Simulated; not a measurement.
## BeTe with two functionals, uniaxial stress, 8 GPa compression along x

The parent structure is BeTe in the zinc blende structure (space group F-43m, No. 216; a = 5.664 Å). Axes: x, y, z lie along the cube axes.

(Cell as relaxed with PBE.)

Levels (PAW, earlier PAW set): PBE (420 eV, without spin-orbit coupling); PBEsol (420 eV, without spin-orbit coupling).

Each level relaxes its own structure.

```
base                      PBE    PBEsol
-------------------  --------  --------
volume per atom      22.71 Å³  22.01 Å³
lattice parameter a   5.664 Å   5.605 Å
band gap              2.03 eV   1.84 eV
```

Perturbation: uniaxial stress, 8 GPa compression along x, with the cell and atoms free to relax against it.

```tsv
quantity	PBE	PBEsol
band gap	0.68 eV	…
shortest interatomic distance	2.431 Å	…
valence-band top at Γ (three highest levels, from the VBM)	0.00, -0.78, -0.78 eV	…
```

Problem. What does PBEsol give?

Solution. 
- band gap, PBEsol: 0.42 eV
- shortest interatomic distance, PBEsol: 2.409 Å
- valence-band top at Γ (three highest levels, from the VBM), PBEsol: 0.00, -0.84, -0.84 eV

PBE's band gap lies 0.26 eV above PBEsol's; PBE's shortest interatomic distance lies 0.022 Å above PBEsol's (0.9 %). Neither level is exact; PBEsol is the comparison here, not a measurement.

With Te present, leaving out spin-orbit coupling can change the band edges. Load acts through the strain it causes; cell and atoms are relaxed under it. Stability under load was not tested beyond the relaxation.
